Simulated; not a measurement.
Consider a 24-atom supercell of TiB2 (space group P6/mmm, No. 191) at its relaxed geometry.

```xyz
24
Lattice="6.0348 0.0000 -3.1851 -3.0174 5.2263 -3.1851 0.0000 0.0000 6.3701" Properties=species:S:1:pos:R:3 pbc="T T T"
Ti     0.0000     0.0000     0.0000
Ti     0.0000     0.0000     3.1851
Ti    -1.5087     2.6131     0.0000
Ti    -1.5087     2.6131     3.1851
Ti     3.0174     0.0000     0.0000
Ti     3.0174     0.0000     3.1851
Ti     1.5087     2.6131    -3.1851
Ti     1.5087     2.6131     0.0000
B      0.0000     1.7421     1.5925
B      0.0000     1.7421    -1.5925
B     -1.5087     4.3552     1.5925
B     -1.5087     4.3552    -1.5925
B      3.0174     1.7421     1.5925
B      3.0174     1.7421    -1.5925
B      1.5087     4.3552    -1.5925
B      1.5087     4.3552    -4.7776
B      1.5087     0.8710     1.5925
B      1.5087     0.8710    -1.5925
B      0.0000     3.4842     1.5925
B      0.0000     3.4842    -1.5925
B      4.5261     0.8710     1.5925
B      4.5261     0.8710    -1.5925
B      3.0174     3.4842    -1.5925
B      3.0174     3.4842    -4.7776
```

Calculations: PBEsol (PAW; 420 eV plane waves; no SOC).

Base values:

| Quantity | Result |
|---|---|
| Mean distance from the defect site to its nearest host atoms | 2.36 Å |
| Pressure | 0.0 GPa |

Modification: a neutral Ca on a Ti site, atoms relaxed at fixed cell, starting from a slightly rattled geometry.

**Question.** What happens to the mean distance from the defect site to its nearest host atoms?

**Answer.** The mean distance from the defect site to its nearest host atoms goes up by 0.05 Å (2.36 Å → 2.41 Å).

**Question.** How does this affect the pressure?

**Answer.** The pressure goes from zero to 10.3 GPa.

In so small a cell the defect repeats every few ångströms: this is an ordered compound, not a dilute defect. The mesh was chosen for an insulator and is coarse for the gapless case. All final runs are without spin polarisation. The defect cell is not spin-polarised.
